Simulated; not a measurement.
**Ge2Sb2Te5, response to strain**

Consider Ge$_{2}$Sb$_{2}$Te$_{5}$ (space group P-3m1, No. 164; a = 4.2236 Å, c = 16.8718 Å; Kooi stacking, with the Ge layers next to the central Te layer). Axes: x lies along a and z along c of the hexagonal cell.

Strains are applied to the cell and any free atomic positions relax; under biaxial strain the out-of-plane vector relaxes too.

Level of theory: PBEsol, PAW, 420 eV (no SOC), earlier PAW set.

Notes on the quantities. pressure: mean of the normal stresses, compression positive.

```json
[
 {"variant": "base", "band gap": "0.14 eV", "volume per atom": "28.96 Å³", "pressure": "0.0 GPa"},
 {"variant": "biaxial strain −1.81 %, plane normal [001], relaxed out of plane", "band gap": "zero", "volume per atom": "28.41 Å³", "pressure": "1.0 GPa"},
 {"variant": "biaxial strain −1.51 %, plane normal [001], relaxed out of plane", "band gap": "zero", "volume per atom": "28.51 Å³", "pressure": "0.9 GPa"},
 {"variant": "biaxial strain −0.89 %, plane normal [001], relaxed out of plane", "band gap": "0.09 eV", "volume per atom": "28.69 Å³", "pressure": "5.1 kbar"},
 {"variant": "biaxial strain +2.15 %, plane normal [001], relaxed out of plane", "band gap": "0.15 eV", "volume per atom": "29.59 Å³", "pressure": "-11.2 kbar"},
 {"variant": "isotropic strain +0.62 %", "band gap": "0.22 eV", "volume per atom": "29.50 Å³", "pressure": "-7.2 kbar"},
 {"variant": "isotropic strain +1.42 %", "band gap": "0.33 eV", "volume per atom": "30.21 Å³", "pressure": "-14.6 kbar"}
]
```

The mesh was chosen for an insulator and is coarse for the gapless case. With Sb and Te present, leaving out spin-orbit coupling can change the band edges. No phonon test of stability was made. The final runs are not spin-polarised. A zero or small gap of Ge2Sb2Te5 can be the functional's error rather than a property of the material.
